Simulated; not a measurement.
Substrate model: C(111) 1x1 surface, 12 top atoms, 3 bilayers, bottom bilayer H-capped and fixed, every top atom capped by H; cell 7.5 x 8.7 Å; H removed to leave two neighbouring bare sites; about 5 Å thick over the host's atoms, 36 atoms held. Computed with PBE-D3(BJ) (plane waves to 420 eV, PAW). Sampling: 2x1x1 k points. Some slab states were started with spin and the others were run without it. A thicker slab, a larger cell or a denser mesh can move such energies by a tenth of an eV or more. Energies are static: no zero-point or thermal part. Each state was relaxed from one prepared geometry.

One HCl a cell is brought to C(111):H with two neighbouring bare sites. Relaxed result near the molecule:

```
atom     x (Å)   y (Å)  z (Å)
------  ------  ------  -----
C(0)    -0.006  -0.010  6.712
C(1)     1.258   2.175  6.709
C(2)     1.258   0.718  6.238
C(3)    -0.005   2.905  6.237
H(14)   -0.011  -0.020  7.815
C(15)   -0.003   4.361  6.712
C(16)    1.258   6.532  6.708
C(17)    1.258   5.082  6.220
H(29)   -0.009   4.371  7.815
H(30)    1.258   6.534  7.815
C(31)    2.521  -0.010  6.712
C(32)    3.780   2.173  6.711
C(34)    2.520   2.905  6.237
H(45)    2.526  -0.020  7.815
H(46)    3.794   2.175  7.814
C(47)    2.518   4.361  6.712
C(48)    3.773   6.531  6.707
C(49)    3.774   5.081  6.218
H(61)    3.771   6.530  7.815
C(63)   -1.265   2.173  6.711
H(77)   -1.279   2.175  7.814
C(78)    5.030   4.353  6.706
H(92)    5.030   4.351  7.813
Cl(a0)   1.258   2.175  8.586
H(a1)    2.524   4.371  7.815
```

What is the energy change on arrival against the free HCl and the slab before, and how much of it is dispersion?

-3.64 eV (negative: bound); the D3 term gives -0.35 eV of it. Bonds to the surface: C(1)-Cl(a0) 1.88 Å, C(47)-H(a1) 1.10 Å. A bond of the molecule or of the site has already stretched, broken or formed on arrival.
